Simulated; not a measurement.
## A computed series for MoS2: stacking variants

Base system: MoS$_{2}$ in the 2H-MoS2 type structure (space group P6_3/mmc, No. 194; layered, stacked along the Cartesian z axis).

```
CELL_PARAMETERS angstrom
      3.17320     0.00000     0.00000
     -1.58660     2.74807     0.00000
      0.00000     0.00000    12.43700
ATOMIC_POSITIONS crystal
  Mo 0.33333 0.66667 0.25000
  Mo 0.66667 0.33333 0.75000
  S  0.33333 0.66667 0.62490
  S  0.66667 0.33333 0.12490
  S  0.66667 0.33333 0.37510
  S  0.33333 0.66667 0.87510
```

Each stacking is fully relaxed; shifts [u, v] are in units of the layer's in-plane vectors (at 120° in hexagonal layers), while a₁, a₂ are such vectors taken at 60°.

Level of theory: r2SCAN+rVV10, no SOC, earlier PAW set.

Notes on the quantities. gap character: in this cell's own zone, which can be folded; energy relative to the base: σ→0.

```tsv
change	gap character	band gap	energy relative to the base	volume per atom
base	indirect, Γ → K–Γ (47 % along)	1.01 eV	0 meV/atom	18.08 Å³
two layers a cell, second shifted by (a₁+a₂)/3, start P-6m2	indirect, Γ → K	1.00 eV	+1 meV/atom	18.03 Å³
one layer a cell, next layer shifted by [0, 0], start P-6m2	indirect, A → K	1.34 eV	+25 meV/atom	19.77 Å³
two layers a cell, second turned by 180° and shifted by 2(a₁+a₂)/3 (Mo over Mo), start P6_3/mmc	indirect, Γ → K	1.04 eV	+5 meV/atom	18.23 Å³
two layers a cell, second turned by 180° and shifted by (a₁+a₂)/3 (S over S), start P6_3/mmc	indirect, Γ → H	1.33 eV	+24 meV/atom	19.69 Å³
one layer a cell, next layer shifted by (a₁+a₂)/3, start R3m	indirect, T → k = (0.167, -1/2, -0.167) in the run's primitive reciprocal basis	1.02 eV	+1 meV/atom	18.03 Å³
```

Stability against distortions was not tested. k-point labels follow each cell's own Brillouin zone.
